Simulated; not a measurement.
**Worked sum: formation energy of Sr3BiN (anti-perovskite, Pm-3m) from the elements**

This concerns the formation energy of Sr3BiN (anti-perovskite, Pm-3m) from the elements. Reaction: Bi (R-3m) + 3 Sr (fcc) + 1/2 N2 (gas) → Sr3BiN (anti-perovskite). The sign is products less reactants. The value is per atom of the solid.

Sr3BiN (anti-perovskite, Pm-3m), 5 atoms in the cell; this is a cell from a database of computed structures that this text hasn't matched to a measured one. Conventional cell: a = b = c = 5.2498 Å, α = β = γ = 90.00°.

Setting: static, neutral cells (PAW) whose structures rest at the PBE level. The program runs with its default PAW set. Other levels take these structures, unless marked own geometry. A dispersion term (D3(BJ), or D4 for r2SCAN) was computed beside these levels and is taken off wherever the name lacks it. Spin-orbit coupling is left out.

Total energies of the cells in eV, at zero smearing width. They compare only within one column; the weights balance every element.

| cell | atoms | weight | PBE | r2SCAN (own geometry) |
|---|---|---|---|---|
| Sr3BiN (anti-perovskite) | 5 | +2 | -23417.57970 | -23466.58064 |
| Bi (R-3m) | 2 | −1 | -24793.09826 | -24822.11137 |
| Sr (fcc) | 1 | −6 | -3544.22153 | -3555.11492 |
| N2 (gas) | 2 | −1 | -768.02626 | -769.62400 |

PBE: 2 × (-23417.57970) − (-24793.09826) − 6 × (-3544.22153) − (-768.02626) = -8.706 eV; dividing by 10 atoms gives -0.87 eV/atom.

r2SCAN (own geometry): 2 × (-23466.58064) − (-24822.11137) − 6 × (-3555.11492) − (-769.62400) = -10.736 eV; dividing by 10 atoms gives -1.07 eV/atom.

What follows from the PBE value: A formula unit of Sr3BiN has 5 atoms, so it forms with -0.8706 × 5 = -4.353 eV, or -420.0 kJ/mol at 96.485 kJ/mol per eV.
